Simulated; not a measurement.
Impurities on the Si site of metastable 2H silicon carbide. The bounds on chemical potentials count only the phases computed here, so formation energies are lower bounds where a stable carbide is left out (as NbC is for Nb); "not settled" covers levels within 0.1 eV of a band edge and carriers that are partly localised.

Calculation: PBE, PAW (plane waves to 420 eV). Details: 96-site cell; 2×2×2 shifted k-points; host gap 2.31 eV; charged states image-corrected; no spin–orbit coupling; no Hubbard U; finite-size errors of tenths of an eV; flagged in the runs: for some of the defects a host whose relaxation on this sampling wasn't shown to rest, a strain field that reaches the edge of the cell, host ions not shown at rest.

```csv
impurity,neighbours in the neutral state (Å),moment (μB),E_f of the neutral state (eV; limit and bounding phases),levels above the VBM (eV)
Cr,"C 1.95, C 1.95, C 1.95, C 1.98",2.0,"2.23 (C-rich, Cr23C6 (Fm-3m))",(0/−1) 2.07; (+1/0) not settled
Sn,"C 2.10, C 2.10, C 2.10, C 2.10",not spin-polarised,–,none in the gap
Sb,"C 2.09, C 2.09, C 2.09, C 2.09",1.0,–,not settled
Sc,"C 2.11, C 2.13, C 2.13, C 2.16",1.0,"3.19 (C-rich, Sc5Si3 (P6_3/mcm))",(0/−1) 0.21
Mg,"C 2.10, C 2.12, C 2.12, C 2.12","0 in all, 0.17 on one atom","3.96 (C-rich, antifluorite Mg2Si)",not settled
Ge,"C 1.96, C 1.96, C 1.97, C 1.97",not spin-polarised,–,none in the gap
Nb,"C 2.04, C 2.06, C 2.06, C 2.12",1.0,"3.71 (C-rich, Nb5Si3 (I4/mcm))",(+1/0) 1.53; (0/−1) 2.12
```

Levels in the gap, over 0.1 eV from the band edges: Cr, Sc, Nb. Sc's acceptor level lies so near the valence band that, with these finite-size errors, it can't be called deep or shallow. No level in the gap: Sn, Ge. Not decided here: Sb, Mg.
